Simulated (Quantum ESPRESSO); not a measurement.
## Sensitivity of a calculation on the (001) slab of Zr (cut from a parent of space group no. 194; 4 atoms in the cell) to its settings

```
CELL_PARAMETERS angstrom
      3.26900     0.00000     0.00000
     -1.63450     2.83104     0.00000
      0.00000     0.00000    21.76890
ATOMIC_POSITIONS crystal
  Zr 0.00000 0.00000 0.67844
  Zr 0.00000 0.00000 0.44052
  Zr 0.33333 0.66667 0.32156
  Zr 0.66667 0.33333 0.55948
```

Base run A: PBE, SSSP 1.1.2 efficiency (PBE) pseudopotentials (Quantum ESPRESSO 7.5), self-consistent single point.

Its settings: ecutwfc = 40 Ry; ecutrho = 320 Ry; occupations = smearing; smearing = cold; degauss = 0.019992 Ry; potentials = {Zr: Zr_pbe_v1.uspp.F.UPF}; K_POINTS = automatic 9 9 1 0 0 0; conv_thr = 1e-11 Ry; mixing_beta = 0.5.

The starting cell was generated: these elements placed on a structure prototype, without a prior relaxation; it need not be a known phase or ordering of this composition. The slab is cut from that crystal, and its faces are unrelaxed. Its lattice was rescaled in the plane by a random factor within 2.5 % of one. The two faces of this cut differ, and no dipole correction was used.

ΔF is the free energy per atom less that of run A. A dash stands where there is no value to compare (another energy zero or no entropy term, no result, no spin, no clean gap, or a mesh too coarse for one). Absolute energies have different zeros for different potentials, functionals, Hubbard and dispersion terms and are not compared across them.

Run A gave: largest force (eV/Å) 0.599; k-points 12.

Runs:
- B: input_dft: default → pw91 [PW91]
- C: degauss: 0.019992 Ry → 0.0073499 Ry
- D: smearing: cold → mp; degauss: 0.019992 Ry → 0.0073499 Ry
- E: vacuum of 15 angstrom (first run: 14 Å)
- F: lattice scaled in the plane by 0.97; ecutwfc: 40 Ry → 24 Ry; ecutrho: 320 Ry → 192 Ry
- G: nosym: default → true
- H: ecutwfc: 40 Ry → 70 Ry; ecutrho: 320 Ry → default; pseudopotentials: {Zr: Zr_pbe_v1.uspp.F.UPF} → {Zr: Zr.upf}
- I: K_POINTS: automatic 9 9 1 0 0 0 → automatic 13 13 1 1 1 0
- J: mixing_mode: default → TF
- K: conv_thr: 1e-11 Ry → default
- L: mixing_ndim: default → 4

### Question
What does run I change against A?

### Answer
The free energy goes up by 2.3 meV/atom and the largest force hardly changes (0.599 to 0.602 eV/Å).

### Question
What does run F change against A?

### Answer
The free energy falls by 29.3 meV/atom and the largest force goes from 0.599 to 0.496 eV/Å.

| run | ΔF (meV/atom) | largest force (eV/Å) | k-points |
|---|---|---|---|
| A | 0.00 | 0.599 | 12 |
| B | – | 0.589 | 12 |
| C | 9.8 | 0.623 | 12 |
| D | 10.9 | 0.625 | 12 |
| E | 0.00 | 0.599 | 12 |
| F | -29.3 | 0.496 | 12 |
| G | 0.00 | 0.599 | 41 |
| H | – | 0.599 | 12 |
| I | 2.3 | 0.602 | 49 |
| J | 0.00 | 0.599 | 12 |
| K | 0.00 | 0.592 | 12 |
| L | 0.00 | 0.599 | 12 |
